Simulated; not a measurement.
The parent structure is HgS (space group P3_221, No. 154; a = 4.139 Å, c = 9.408 Å; made of chains). Axes: x lies along a and z along c of the hexagonal cell.

It is then changed as follows: compressive biaxial strain of 1.73 % in the plane normal to [001], as in epitaxy on a mismatched substrate; the out-of-plane cell vector and the atoms relax.

Levels (PAW): PBEsol (420 eV, spin-orbit coupling left out); r2SCAN (500 eV, no spin-orbit coupling).

The geometry is relaxed with PBEsol.

- PBEsol width of the top valence band = 1.02 eV
- PBEsol lowest conduction level above the VBM at special points = Γ 1.10 eV; M 1.38 eV; L 1.72 eV; A 2.06 eV
- PBEsol smallest direct gap = 1.14 eV

With r2SCAN at the same geometry, the width of the top valence band drops by 0.032 eV, from 1.02 eV to 0.98 eV; the lowest conduction level above the VBM at special points becomes Γ 1.44 eV; M 1.77 eV; L 2.11 eV; A 2.48 eV (PBEsol: Γ 1.10 eV; M 1.38 eV; L 1.72 eV; A 2.06 eV); the smallest direct gap rises by 0.34 eV to 1.48 eV.

Single points use the geometry relaxed with PBEsol. With Hg present, leaving out spin-orbit coupling can change the band edges. Stability against distortions was not tested. No dispersion term is included in the PBEsol runs.
